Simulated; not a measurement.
The starting structures come from a database of crystals and need not be the phases stable at ambient conditions.

The decay constant κ of evanescent states in the gap governs leakage through a thin film.

Data:

```yaml
crystal:
  lattice:
    - [8.09689, -0.06101, 0.09565]
    - [-2.45961, 7.71451, 0.09565]
    - [2.45961, 3.33931, 6.95499]
  atoms:
    - { symbol: Pt, position: [0.07659, 0.33144, 0.92341] }
    - { symbol: Pt, position: [0.92341, 0.66856, 0.07659] }
    - { symbol: Pt, position: [0.07659, 0.07659, 0.66856] }
    - { symbol: Pt, position: [0.92341, 0.92341, 0.33144] }
    - { symbol: Pt, position: [0.33144, 0.07659, 0.92341] }
    - { symbol: Pt, position: [0.66856, 0.92341, 0.07659] }
    - { symbol: Cl, position: [0.00000, 0.24811, 0.24811] }
    - { symbol: Cl, position: [0.00000, 0.75189, 0.75189] }
    - { symbol: Cl, position: [0.75189, 0.00000, 0.75189] }
    - { symbol: Cl, position: [0.24811, 0.00000, 0.24811] }
    - { symbol: Cl, position: [0.24811, 0.75189, 0.00000] }
    - { symbol: Cl, position: [0.75189, 0.24811, 0.00000] }
    - { symbol: Cl, position: [0.85329, 0.60215, 0.39785] }
    - { symbol: Cl, position: [0.14671, 0.39785, 0.60215] }
    - { symbol: Cl, position: [0.60215, 0.85329, 0.39785] }
    - { symbol: Cl, position: [0.39785, 0.14671, 0.60215] }
    - { symbol: Cl, position: [0.60215, 0.60215, 0.14671] }
    - { symbol: Cl, position: [0.39785, 0.39785, 0.85329] }
```

Space group of this cell: R-3m. The cell was relaxed by PBE-D3(BJ); by PBEsol its mean pressure is -1.7 GPa.

Transport runs along the normal of the first two printed cell vectors, the (101) plane of the conventional cell.

The gap is the functional's own. No spin-orbit coupling. Mid-gap values are interpolated on the energy grid.

### Question
Give the band gap and the smallest decay constant κ at mid-gap that PBEsol run with an electronic-structure code yields.

### Answer
Gap 1.50 eV on a 6×6×6 mesh; κ = 0.360 1/Å, the smallest on a 4×4 mesh of in-plane wavevectors. At the nearest computed energy, the zone centre and (0.500, 0.500) of the in-plane reciprocal vectors tie for the slowest decay, both with κ = 0.36 1/Å.
